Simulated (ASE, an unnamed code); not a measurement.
Si2Mo, cell Si36Mo18, first heated far above this temperature, then brought to it, at a temperature that wasn't checked against the liquidus, so perhaps supercooled [in the CHGNet run: it was liquid; mean temperature 2112 K (target 2070 K); density 5.28 g/cm³, volume +18 % from the start crystal's], 2070 K. 6 frames were taken from MD with the machine-learned potential CHGNet 0.3.0 in ASE and computed both with PBE run with the unnamed code and with the machine-learned potential CHGNet 0.3.0.

```json
{
 "plane_wave_cutoff": "420 eV",
 "k-points": "one point, (1/4, 1/4, 1/4)",
 "Fermi-Dirac width": "0.178 eV",
 "spin": "not polarised; no spin-orbit coupling"
}
```

The cell was prepared with CHGNet: melt: 800 steps of 1.5 fs, 3800 K, NVT (Langevin); cool: 300 steps of 1.5 fs, 3800 to 2645 K, NVT (Langevin); cool: 400 steps of 2.0 fs, 2645 to 2070 K, Langevin with a Berendsen-type barostat every 10 steps; settle: 800 steps of 2.0 fs, 2070 K, Langevin with a Berendsen-type barostat every 10 steps; hold: 300 steps, 2070 K, NVT (Langevin) at the mean cell. Atoms moved only 2.0 Å² (mean square) in the hot stage, so mixing may be incomplete. On the run's last frame a denser k-mesh moved the forces by 0.101 eV/Å rms, the static pressure by -0.03 GPa and the free energy by 0 meV/atom, which is about how far such values are converged.

Q: Is the potential accurate for this state? Give its errors.

A: 
- rms force component in DFT: 1.10 eV/Å
- rms force difference, CHGNet less DFT: 0.477 eV/Å
- relative force difference: 44 %
- slope of CHGNet against DFT forces: 1.14
- rms difference of relative energies: 22.1 meV/atom
- spread of DFT energies over the frames: 24.1 meV/atom
- static pressure, CHGNet less DFT: -1.98 GPa
- force difference by element: Mo 0.633, Si 0.375 eV/Å
Forces are off by 44 % of their rms size. The potential was trained on another code's PBE and PBE+U relaxation paths of database crystals (MPtrj), so part of the difference is that of settings: a denser k-mesh moves the DFT forces of one frame by 0.101 eV/Å rms and its pressure by -0.03 GPa.
